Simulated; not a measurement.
System: cubic perovskite RbZnF₃. Method: HSE06 (plane waves, PAW).

Numerical settings: plane-wave cutoff 460 eV, 6×6×6 k mesh, Fermi–Dirac smearing 0.01 eV, scalar-relativistic PAW data made under PBE.

Properties against volume:

```json
[
 {"V (Å³/atom)": "13.453", "P (GPa)": "4.52", "direct gap at Γ (eV)": "7.939", "smallest gap on the k mesh (eV)": "6.475"},
 {"V (Å³/atom)": "13.807", "P (GPa)": "2.17", "direct gap at Γ (eV)": "7.715", "smallest gap on the k mesh (eV)": "6.370"},
 {"V (Å³/atom)": "14.161", "P (GPa)": "0.12", "direct gap at Γ (eV)": "7.503", "smallest gap on the k mesh (eV)": "6.269"},
 {"V (Å³/atom)": "14.393", "P (GPa)": "-1.07", "direct gap at Γ (eV)": "7.369", "smallest gap on the k mesh (eV)": "6.204"},
 {"V (Å³/atom)": "14.869", "P (GPa)": "-3.19", "direct gap at Γ (eV)": "7.107", "smallest gap on the k mesh (eV)": "6.074"}
]
```

The fundamental gap (6.26 eV at the equilibrium volume, on the SCF mesh) lies elsewhere than Γ–Γ.

Spin–orbit coupling is not included.

The program is a quantum-chemistry and plane-wave code.
